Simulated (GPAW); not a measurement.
Worked example: self-consistent single point of Hf₂Hg (I4/mmm, 3 atoms in the cell) in GPAW

Method: LDA (Perdew-Wang 92), GPAW PAW datasets LDA (gpaw-data 1.0.1) (plane waves; GPAW).

This input was run:

```python
from ase import Atoms
from ase.units import GPa
from gpaw import GPAW

atoms = Atoms(['Hf', 'Hf', 'Hg'],
              cell=[[-1.651054, 1.651054, 5.752822],
                    [1.651054, -1.651054, 5.752822],
                    [1.651054, 1.651054, -5.752822]],
              positions=[[0.000000, -0.000000, 7.659652],
                         [-0.000000, 0.000000, 3.845992],
                         [0.000000, 0.000000, 0.000000]],
              pbc=True)

calc = GPAW(mode={'name': 'pw', 'ecut': 600},
            xc='LDA',
            kpts={'size': (10, 10, 10), 'gamma': True},
            occupations={'name': 'methfessel-paxton', 'width': 0.05, 'order': 0},
            nbands=-9,
            symmetry={'symmorphic': False, 'tolerance': 0.0005},
            maxiter=150,
            txt='-')

atoms.calc = calc

energy = atoms.get_potential_energy()
print('Energy (eV):', round(energy, 6))
forces = atoms.get_forces()
print('Forces (eV/Ang):')
print(forces.round(5))
stress = atoms.get_stress()
print('Stress (GPa, Voigt):', (stress / GPa).round(4))
```

Output (repeated stretches shortened):

```
Input parameters:
  kpts: {gamma: True,
         size: (10, 10, 10)}
  maxiter: 150
  mode: {ecut: 600,
         name: pw}
  nbands: -9
  occupations: {name: methfessel-paxton,
                order: 0,
                width: 0.05}
  symmetry: {symmorphic: False,
             tolerance: 0.0005}

species:
  Hf:
    name: Hafnium
    Z: 72.0
    valence: 12
    core: 60
    charge: 0.0
    file: Hf.LDA.gz

    # Using partial waves for Hf as LCAO basis

  Hg:
    name: Mercury
    Z: 80.0
    valence: 18
    core: 62
    charge: 0.0
    file: Hg.LDA.gz

    # Using partial waves for Hg as LCAO basis

Reference energy: -1352147.618056  # eV

Spin-paired calculation

Convergence criteria:
 Maximum [total energy] change in last 3 cyles: 0.0005 eV / valence electron
 Maximum integral of absolute [dens]ity change: 0.0001 electrons / valence electron
 Maximum integral of absolute [eigenst]ate change: 4e-08 eV^2 / valence electron
 Maximum number of scf [iter]ations: 150

Symmetries present (total): 16
Symmetries with fractional translations: 0
1000 k-points: 10 x 10 x 10 Monkhorst-Pack grid + [1/20,1/20,1/20]
102 k-points in the irreducible part of the Brillouin zone
       k-points in crystal coordinates                weights
   0:     0.00000000    0.00000000    0.00000000          1/1000
   1:     0.10000000   -0.10000000    0.00000000          4/1000
   2:     0.10000000   -0.10000000    0.10000000          4/1000
   [... 7 lines left out ...]
          ...
 101:     0.50000000    0.50000000    0.50000000          1/1000

Wave functions: Plane wave expansion
  Cutoff energy: 600.000 eV
  Number of coefficients (min, max): 2066, 2135
  Pulay-stress correction: 0.000000 eV/Ang^3 (de/decut=0.000000)

Occupation numbers: Methfessel-Paxton:
  width: 0.0500  # eV
  order: 0

Eigensolver

Densities:
  Coarse grid: 36*36*36 grid
  Fine grid: 72*72*72 grid
  Total Charge: 0.000000

Density mixing:
  Method: separate
  Backend: pulay
  Linear mixing parameter: 0.05
  old densities: 5
  Damping of long wavelength oscillations: 50

Hamiltonian:
  XC and Coulomb potentials evaluated on a 72*72*72 grid
  External potential:
    NoExternalPotential

Number of atoms: 3
Number of atomic orbitals: 38
Number of bands in calculation: 30
Number of valence electrons: 42
Bands to converge: occupied

Density initialized from atomic densities
  30 bands from LCAO basis set

Atomic positions and initial magnetic moments

Positions:
   0 Hf     0.000000   -0.000000    7.659652    ( 0.0000,  0.0000,  0.0000)
   1 Hf    -0.000000    0.000000    3.845992    ( 0.0000,  0.0000,  0.0000)
   2 Hg     0.000000    0.000000    0.000000    ( 0.0000,  0.0000,  0.0000)

Unit cell:
           periodic     x           y           z      points  spacing
  1. axis:    yes   -1.651054    1.651054    5.752822    36     0.0882
  2. axis:    yes    1.651054   -1.651054    5.752822    36     0.0882
  3. axis:    yes    1.651054    1.651054   -5.752822    36     0.0649

  Lengths:   6.208617   6.208617   6.208617
  Angles:  149.155623 149.155623  44.182287

Effective grid spacing dv^(1/3) = 0.1104

     iter     time        total  log10-change:
                         energy   eigst   dens
iter:   1 --:--:--   -20.356438
iter:   2 --:--:--   -19.931519   -1.28  -1.34
iter:   3 --:--:--   -19.146839   -0.94  -1.37
iter:   4 --:--:--   -19.105819   -2.22  -1.60
iter:   5 --:--:--   -19.042396   -1.64  -1.73
iter:   6 --:--:--   -19.048361   -2.66  -2.25
iter:   7 --:--:--   -19.032444c  -3.15  -2.19
iter:   8 --:--:--   -19.020275   -3.02  -2.34
iter:   9 --:--:--   -19.020231c  -3.82  -2.55
iter:  10 --:--:--   -19.016245c  -3.43  -2.58
iter:  11 --:--:--   -19.016818c  -3.47  -2.88
iter:  12 --:--:--   -19.016708c  -4.72  -3.40
iter:  13 --:--:--   -19.015771c  -4.14  -3.43
iter:  14 --:--:--   -19.015680c  -5.37  -3.40
iter:  15 --:--:--   -19.015639c  -5.70  -3.64
iter:  16 --:--:--   -19.015604c  -6.05  -4.00c
iter:  17 --:--:--   -19.015603c  -6.65  -4.09c
iter:  18 --:--:--   -19.015604c  -8.01c -4.09c

Converged after 18 iterations.

Dipole moment: (0.000000, -0.000000, 0.000000) |e|*Ang

Energy contributions relative to reference atoms: (reference = -1352147.618056)

Kinetic:        +22.558827
Potential:      -17.960167
External:        +0.000000
XC:             -20.558822
Entropy (-ST):   -0.003300
Local:           -3.053793
SIC:             +0.000000
--------------------------
Free energy:    -19.017254
Extrapolated:   -19.015604

Showing only first 2 kpts
 Kpt  Band  Eigenvalues  Occupancy
  0    19      8.00723    2.00000
  0    20     10.84433    0.00000
  0    21     11.70686    0.00000
  0    22     11.70686    0.00000

  1    19      8.24363    2.00000
  1    20     10.66889    0.00000
  1    21     10.94420    0.00000
  1    22     11.52296    0.00000

Fermi level: 9.97880

No gap
No difference between direct/indirect transitions
Energy (eV): -19.015604

Forces in eV/Ang:
  0 Hf    0.00000    0.00000    0.04651
  1 Hf    0.00000    0.00000   -0.04651
  2 Hg    0.00000    0.00000   -0.00000

Stress tensor:
     0.019695     0.000000    -0.000000
     0.000000     0.019695    -0.000000
    -0.000000    -0.000000     0.016499
Stress (GPa, Voigt): [ 3.1555  3.1555  2.6435 -0.     -0.      0.    ]
```

The run converged in 18 iterations. GPAW prints stress with tension positive.

The starting cell comes from a database of computed structures (which also holds hypothetical and non-ambient phases and stackings), without a prior relaxation at this level. Its lattice was rescaled by a random factor within 2.5 % of one. Spin-orbit coupling is off.

Cost on one core of a shared machine: roughly 9 min.
